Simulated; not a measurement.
**NaCl, point defects**

Take a 16-atom supercell of NaCl in the rock salt structure (space group Fm-3m, No. 225; a = 5.6077 Å) at its relaxed geometry as the base.

One neutral defect a cell, atoms relaxed at fixed cell.

Calculations: r2SCAN (plane waves to 500 eV, PAW, without spin-orbit coupling).

```csv
change,pressure,largest displacement of a host atom from its site in the perfect cell
perfect supercell,0.0 GPa,–
Cl interstitial (started 2.19 Å from the nearest host atom),4.1 GPa,0.61 Å
Eu on a Na site,2.1 GPa,0.07 Å
Cl on a Na site (antisite),1.3 GPa,0.31 Å
"Li on a Na site, symmetric start",-0.8 GPa,0.07 Å
Na on a Cl site (antisite),?,?
```

Q: What belongs in the blanks?

A: 
- Na on a Cl site (antisite), pressure: 1.9 GPa
- Na on a Cl site (antisite), largest displacement of a host atom from its site in the perfect cell: 0.79 Å

For the cell with Eu, other magnetic orders were not ruled out, and the state of the 4f shell was not checked for lower solutions. In so small a cell the defect repeats every few ångströms: this is an ordered compound, not a dilute defect. A case with no gap was solved on a k-mesh chosen for an insulator, which is coarse for it. Defects with a symmetric start kept the site's symmetry and may sit on a saddle; the others started slightly shaken. Seeded moments were not kept for Li on a Na site and Na on a Cl site (antisite). No Hubbard U is applied to the 4f shell of Eu, and correlation can decide whether the cell with Eu is a metal.

The program is a first-principles code.
